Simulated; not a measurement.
Starting structure for the (110) surface of silicon in its 1x1 cell, relaxed from an ideal cut (the real face may reconstruct), outermost plane spacing 1.93 Å in the ideal cut, from a spin-polarised start.

```yaml
crystal:
  lattice:
    - [3.86787, 0.00000, 0.00000]
    - [0.00000, 5.47000, 0.00000]
    - [0.00000, 0.00000, 28.00000]
  atoms:
    - { symbol: Si, position: [0.50000, 0.50000, 0.29279] }
    - { symbol: Si, position: [0.00000, 0.25000, 0.29279] }
    - { symbol: Si, position: [0.00000, 0.00000, 0.36186] }
    - { symbol: Si, position: [0.50000, 0.75000, 0.36186] }
    - { symbol: Si, position: [0.50000, 0.50000, 0.43093] }
    - { symbol: Si, position: [0.00000, 0.25000, 0.43093] }
    - { symbol: Si, position: [0.00000, 0.00000, 0.50000] }
    - { symbol: Si, position: [0.50000, 0.75000, 0.50000] }
    - { symbol: Si, position: [0.50000, 0.50000, 0.56907] }
    - { symbol: Si, position: [0.00000, 0.25000, 0.56907] }
    - { symbol: Si, position: [0.00000, 0.00000, 0.63814] }
    - { symbol: Si, position: [0.50000, 0.75000, 0.63814] }
    - { symbol: Si, position: [0.50000, 0.50000, 0.70721] }
    - { symbol: Si, position: [0.00000, 0.25000, 0.70721] }
```

All values below come from PBE (plane waves to 420 eV, PAW).

Model: 14-atom slab, 11.6 Å thick at the start, 7x5x1 mesh, Fermi-Dirac 0.025 eV, dipole correction, all atoms relaxed; symmetry of the start imposed; spin-polarised from one start with parallel moments (other orders not tried), no spin-orbit, no U.

Task: Which atoms move most when this structure relaxes, how far, and what energy is gained?

Result: the energy falls by 0.16 eV. The run ends with a moment of 0.8 μB a cell, a value that depends on the mesh. Moves over a fifth of the largest (Å, atoms counted from 1):

```csv
atom,Δx,Δy,Δz
Si1,0.00,-0.08,0.17
Si2,0.00,0.08,0.17
Si13,0.00,-0.08,-0.17
Si14,0.00,0.08,-0.17
```

Path of the relaxation:

```json
[
 {"step": "1", "E − E_final (eV)": "0.163", "largest force component (eV/Å)": "0.631"},
 {"step": "2", "E − E_final (eV)": "0.058", "largest force component (eV/Å)": "0.264"},
 {"step": "3", "E − E_final (eV)": "0.029", "largest force component (eV/Å)": "0.354"},
 {"step": "4", "E − E_final (eV)": "0.004", "largest force component (eV/Å)": "0.095"},
 {"step": "5", "E − E_final (eV)": "0.000", "largest force component (eV/Å)": "0.012"},
 {"step": "6", "E − E_final (eV)": "0.000", "largest force component (eV/Å)": "0.012"}
]
```
